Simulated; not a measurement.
Base system: Mn3GeN in the anti-perovskite structure (space group Pm-3m, No. 221; a = 3.765 Å; ferromagnetic; the ideal cubic cell of a known nitride, which is really antiferromagnetic).

(Cell as relaxed with PBE.)

Levels (PAW): PBE (420 eV, no spin-orbit coupling); PBEsol (420 eV, no spin-orbit coupling).

Each level relaxes its own structure.

```tsv
quantity	PBE	PBEsol
volume per atom	10.67 Å³	[?]
lattice parameter a	376.5 pm	[?]
band gap	zero	[?]
magnetic state	ferromagnetic	[?]
largest site moment	0.75 μB	[?]
```

Question: Given the PBE results, estimate those of PBEsol.

Answer: 
- volume per atom, PBEsol: 10.26 Å³
- lattice parameter a, PBEsol: 371.6 pm
- band gap, PBEsol: zero
- magnetic state, PBEsol: ferromagnetic
- largest site moment, PBEsol: 0.65 μB

PBE's volume per atom lies 0.41 Å³ above PBEsol's (4.0 %); PBE's lattice parameter a lies 4.84 pm above PBEsol's (1.3 %); PBE's largest site moment lies 0.107 μB above PBEsol's; the two agree on the band gap and magnetic state. Neither level is exact; PBEsol is the comparison here, not a measurement.

Only ferromagnetic order was run, so these values are not those of the real antiferromagnet. No phonon test of stability was made.
